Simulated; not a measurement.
**Response to strain in Mg2Ge**

Consider Mg₂Ge in the anti-fluorite structure (space group Fm-3m, No. 225).

```
Mg2Ge
1.0
    0.00000     3.21062     3.21062
    3.21062     0.00000     3.21062
    3.21062     3.21062     0.00000
Mg Ge
2 1
Cartesian
  1.60531   1.60531   1.60531
  4.81594   4.81594   4.81594
  0.00000   0.00000   0.00000
```

Cartesian axes are those of the cell as printed.

Strains are applied to the cell and any free atomic positions relax; under biaxial strain the out-of-plane vector relaxes too.

The values are results of an electronic-structure code, PBE, PAW, cutoff 420 eV, no spin-orbit coupling, not measurements.

```csv
"biaxial strain, plane normal [111], relaxed out of plane (%)",out-of-plane strain (%)
-1.67,0.75
-1.25,0.55
-0.83,0.36
-0.42,?
0,0.00
```

Problem. Fit ε⊥ = −νε + γε² (strains in %) to the rows shown and predict the withheld row.

Solution. Least squares on the printed values gives ν = 0.42 (the biaxial Poisson response) and γ = 0.019 (largest residual 0.00 %); this predicts 0.18 %, and the run gives 0.19 %, in agreement.

Whether these cells are dynamically stable was not tested.
